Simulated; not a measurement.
Base system: SnS₂ in the CdI2 type structure (space group P-3m1, No. 164; a = 3.669 Å, c = 5.806 Å; layered, stacked along the Cartesian z axis). Axes: x lies along a and z along c of the hexagonal cell.

It is then changed as follows: uniaxial stress, 0.5 GPa compression along x, with the cell and atoms free to relax against it.

Levels (PAW): PBE-D3(BJ) (420 eV, spin-orbit coupling left out); HSE06+SOC (420 eV, spin-orbit coupling included).

The geometry is relaxed with PBE-D3(BJ).

| Item | Result |
|---|---|
| PBE-D3(BJ) band gap | 1.28 eV |

With HSE06+SOC at the same geometry, the band gap grows by 0.855 eV (1.28 eV → 2.14 eV).

Single points use the geometry relaxed with PBE-D3(BJ). HSE06 was sampled on its mesh, a few special points and the semilocal edge points, so its gap is an upper bound. Differences between runs with and without spin-orbit coupling are approximate. Load acts through the strain it causes; cell and atoms are relaxed under it. Stability under load was not tested beyond the relaxation.
